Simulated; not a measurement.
## Cs2AgBiBr6, response to strain

The reference is Cs2AgBiBr6 (space group Fm-3m, No. 225).

```
Cs2AgBiBr6
1.0
    0.00000     5.73955     5.73955
    5.73955     0.00000     5.73955
    5.73955     5.73955     0.00000
Bi Ag Cs Br
1 1 2 6
Direct
  0.00000   0.00000   0.00000
  0.50000   0.50000   0.50000
  0.25000   0.25000   0.25000
  0.75000   0.75000   0.75000
  0.25134   0.74866   0.25134
  0.25134   0.74866   0.74866
  0.74866   0.25134   0.74866
  0.74866   0.25134   0.25134
  0.25134   0.25134   0.74866
  0.74866   0.74866   0.25134
```

Strains are applied to the cell and any free atomic positions relax.

The values are results of plane-wave PAW DFT at the PBE level (unnamed code 420 eV), spin-orbit coupling left out, not measurements.

| change | band gap | width of the top valence band | smallest direct gap | pressure |
|---|---|---|---|---|
| base | 1.33 eV | 1.05 eV | 2.30 eV | -0.01 GPa |
| isotropic strain −3.00 % | 1.17 eV | 1.33 eV | 2.31 eV | 2.42 GPa |
| isotropic strain −2.25 % | 1.21 eV | 1.25 eV | 2.31 eV | 1.69 GPa |
| isotropic strain −1.50 % | 1.25 eV | 1.18 eV | 2.31 eV | 1.05 GPa |
| isotropic strain −0.75 % | 1.29 eV | 1.12 eV | 2.30 eV | 0.48 GPa |

Spin-orbit coupling, missing from the scalar runs, can matter with Bi. Whether these cells are dynamically stable was not tested.
